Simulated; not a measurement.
## How the smallest direct gap on the k points sampled of BaO2 (I4/mmm, No. 139) moves with the method

No measured value is used here.

```json
[
 {"level (code)": "PBEsol", "value (eV)": "2.13"},
 {"level (code)": "PBEsol+SOC", "value (eV)": "2.12"},
 {"level (code)": "B3LYP (VWN-RPA form)", "value (eV)": "4.31"},
 {"level (code)": "G0W0@HSE06", "value (eV)": "?"},
 {"level (code)": "G0W0@PBEsol", "value (eV)": "4.54 ± 0.005"}
]
```

### Question
Some entries are withheld; supply them.

### Answer

- G0W0@HSE06, value (eV): 5.21 ± 0.006

Computed values are for a static lattice. Levels without +SOC have no spin–orbit coupling; where heavier elements are present it shifts gaps, mostly down, and can invert bands.  A ± on a computed value is a rough bar: the spread of its extrapolation, a floor set from checks against published values, or a statistical error. G0W0@HSE06: GW on a hybrid start was not checked against another program. Values are at the measured cell. Cutoffs and k meshes differ between the levels. The program's density-functional and Hartree–Fock values are scalar-relativistic unless marked +SOC, with PAW data made under PBE.
